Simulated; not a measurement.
# Unnamed-code run on the (001) slab of SrO (cut from a parent of space group no. 225; 8 atoms in the cell): self-consistent single point

Method of the run: PBEsol, default PAW files made with PBE (plane waves; the unnamed code).

Input:

Unnamed-code input:
```yaml
# SrO
crystal:
  lattice:
    - [3.630428, 0.000000, 0.000000]
    - [-3.630428, 3.630428, 0.000000]
    - [0.000000, 0.000000, 21.701311]
  atoms:
    - { symbol: O, position: [0.000000, 0.500000, 0.440854] }
    - { symbol: O, position: [0.000000, 0.000000, 0.322561] }
    - { symbol: O, position: [0.000000, 0.500000, 0.677439] }
    - { symbol: O, position: [0.000000, 0.000000, 0.559150] }
    - { symbol: Sr, position: [0.000000, 0.000000, 0.440854] }
    - { symbol: Sr, position: [0.000000, 0.500000, 0.322561] }
    - { symbol: Sr, position: [0.000000, 0.000000, 0.677439] }
    - { symbol: Sr, position: [0.000000, 0.500000, 0.559150] }
basis:
  ecutwfc: 420.0
kpoints:
  mp_grid: { grid: [9, 9, 1] }
hamiltonian:
  xc: pbesol
  pseudopotentials: { kind: paw }
scf:
  occupations: { method: fermi_dirac, width: 0.05 }
output:
  forces: true
  eigenvalues: true
  stress: true
```

The program printed (abridged):

```
WARN the atoms were moved onto the symmetric positions of the space group found under crystal.symmetry.tolerance 1.0e-5 (fractional …
WARN dft: RAYON_NUM_THREADS=1 ignored (pool sized by the plan → 1); use --threads N
Pseudopotentials: kind: paw
Pseudopotential: O, paw, valence charge 6
Pseudopotential: Sr, paw, valence charge 10
Crystal: 8 atoms, lattice volume = 286.023 Å³
Basis set: ecut = 420 eV, 5553 PW (Γ), exchange–correlation on 50×72×300 points (8 copies of the dense FFT grid, shifted against one another)
Bands: 40, of which v1, the nominal top of the filled ones, is band 32 counted from 1 (31 counted from 0)
Symmetry: 16 space group operations
Space group: P4/nmm (ITA 129), of the structure as read, at distance tolerance 6.6e-5 Å
k-points: 15 of 81
PAW frozen core: O, regenerated for the run's functional, and the local potential with it
PAW frozen core: Sr, regenerated for the run's functional, and the local potential with it
Initial density: superposition of atomic densities (neutral atoms: chi_scale 0, normalization atom), corrected by the library's trained network
Initial wavefunctions: pseudopotential atomic-orbital guess
Eigensolver: davidson
Functional: x = pbesol(κ = 0.804, μ = 0.12345679012345678), c = pbesol(β = 0.046)
SCF iter   1: F=—  HF=-16223.506330 eV  |F-HF|=—  |Δ(HF+E_count)|=         —  Δρ=9.60e-3  dr2=2.50e-1  ethr=1.77e-3  ⟨swp⟩=12.2  Hψ=3697  notcnv=0
all-band conjugate gradients solve this SCF's bands
preconditioner: auto → Resta (q_TF=auto, 2.126 Å⁻¹)
SCF iter   2: F=—  HF=-16223.473232 eV  |F-HF|=—  |Δ(HF+E_count)|=   3.31e-2  Δρ=5.76e-3  dr2=7.57e-2  ethr=3.90e-4  ⟨swp⟩=2.8  Hψ=1139  notcnv=0  defer=41
SCF iter   3: F=—  HF=-16223.456786 eV  |F-HF|=—  |Δ(HF+E_count)|=   1.64e-2  Δρ=6.42e-4  dr2=1.05e-3  ethr=1.18e-4  ⟨swp⟩=2.0  Hψ=826  notcnv=0  defer=41
SCF iter   4: F=—  HF=-16223.457207 eV  |F-HF|=—  |Δ(HF+E_count)|=   4.21e-4  Δρ=4.20e-4  dr2=4.58e-4  ethr=1.64e-6  ⟨swp⟩=3.0  Hψ=1055  notcnv=0  defer=41
SCF iter   5: F=—  HF=-16223.457141 eV  |F-HF|=—  |Δ(HF+E_count)|=   6.65e-5  Δρ=8.95e-5  dr2=1.30e-5  ethr=7.16e-7  ⟨swp⟩=2.0  Hψ=772  notcnv=0  defer=41
SCF iter   6: F=—  HF=-16223.456690 eV  |F-HF|=—  |Δ(HF+E_count)|=   4.50e-4  Δρ=2.46e-5  dr2=1.63e-6  ethr=2.03e-8  ⟨swp⟩=2.3  Hψ=1007  notcnv=0  defer=41
SCF iter   7: F=-16223.456691 eV  HF=-16223.456691 eV  |F-HF|=6.30e-8  |Δ(HF+E_count)|=   3.00e-7  Δρ=6.06e-6  dr2=6.80e-8  ethr=1.56e-10  ⟨swp⟩=13.1  Hψ=3746  notcnv=0
SCF 1 converged in 7 iterations: F = -16223.456691 eV  dr2 = 6.80e-8
SCF converged after 7 iterations
Free energy (F): -16223.456691 eV
Harris-Foulkes:  -16223.456691 eV  (|F-HF|=6.30e-8)
Internal energy: -16223.456691 eV  (E = F + TS)
E sigma→0 (E₀):  -16223.456691 eV
Fermi energy:    3.189605 eV
--- Per-component energies (eV) ---
  E_band       = -636.919903
  E_kinetic    = 1682.740208
  E_local      = -32839.629842  (includes V_loc(G=0)·N_el)
  E_nonlocal   = 1006.485087
  E_hartree    = 15423.830324
  E_xc         = -983.673233
  E_vxc        = -1027.401946  (∫ρ·V_xc dr)
  E_paw        = -11185.205702  (= ΣΔE_a)
  E_vpaw       = -306.772321  (= ΣTr[D̂ρ^β])
  E_aug_tail   = 0.009576  (compensation charges beyond the density's cutoff)
  E_ewald      = 10671.308350
  E_core_change = 0.678541  (= ΣΔE_core)
  E_smearing   = -0.000000  (= −TS)
  E_closure    = 0.000000  (closes the sum)
  Σ components = -16223.456691   (vs F -16223.456691, Δ=0.00e0)
--- Forces (eV/Å), atoms counted from 1 ---
  atom   1  O      0.00000000     0.00000000    -0.20434148
  atom   2  O      0.00000000     0.00000000     0.44020024
  atom   3  O      0.00000000     0.00000000    -0.44020024
  atom   4  O      0.00000000     0.00000000     0.20434148
  atom   5  Sr     0.00000000     0.00000000    -0.12390982
  atom   6  Sr     0.00000000     0.00000000    -0.07874515
  atom   7  Sr     0.00000000     0.00000000     0.07874515
  atom   8  Sr     0.00000000     0.00000000     0.12390982
  max |Σ_I F_I| component: 5.55e-17 eV/Å
--- Stress (GPa, compression-positive) ---
       -2.030546       0.000000       0.000000
        0.000000      -2.030546       0.000000
        0.000000       0.000000      -1.088082
  P = ⅓ Tr σ = -1.7164 GPa (-17.164 kbar)
  The stress holds the Pulay correction. Without it, at fixed plane waves, as pw.x and ABINIT print it: P = -1.9048 GPa
--- Band table (eV; the first three rows and the last of 15) ---
  k-point 0: bands = ["-30.9057", "-30.9044", "-30.5587", "-30.4658", "-14.1203", "-14.0221", "-13.6120", "-13.2456", "-12.8533", "-12.7641", "-12.7641", "-12.7597", "-12.7456", "-12.7456", "-12.5133", "-12.5133", "-12.3385", "-12.3385", "-12.0449", [...]
  k-point 1: bands = ["-30.8996", "-30.8984", "-30.5507", "-30.4632", "-14.2263", "-14.1490", "-13.7186", "-13.5543", "-13.0971", "-12.9004", "-12.7480", "-12.7321", "-12.5928", "-12.5057", "-12.5003", "-12.3339", "-12.3250", "-12.1491", "-11.9059", [...]
  k-point 2: bands = ["-30.8839", "-30.8832", "-30.5296", "-30.4577", "-14.4740", "-14.4282", "-14.0278", "-13.9900", "-13.1651", "-12.9733", "-12.7067", "-12.6971", "-12.5679", "-12.4650", "-12.4172", "-12.3246", "-11.9330", "-11.7769", "-11.6302", [...]
  k-point 14: bands = ["-30.8137", "-30.8137", "-30.4273", "-30.4244", "-14.1013", "-14.0957", "-13.6087", "-13.5563", "-13.3020", "-13.2414", "-13.0996", "-13.0172", "-12.9941", "-12.8817", "-12.8639", "-12.7446", "-12.6489", "-12.4922", [...]
```

The run converged in 7 iterations.

The starting cell has typed, rounded lattice constants, without a prior relaxation at this level. The slab is cut from that crystal, and its faces are unrelaxed. Its lattice was rescaled by up to half a per cent. Spin polarisation is off, though cut faces can carry moments; a gap of a slab can lie between surface states.
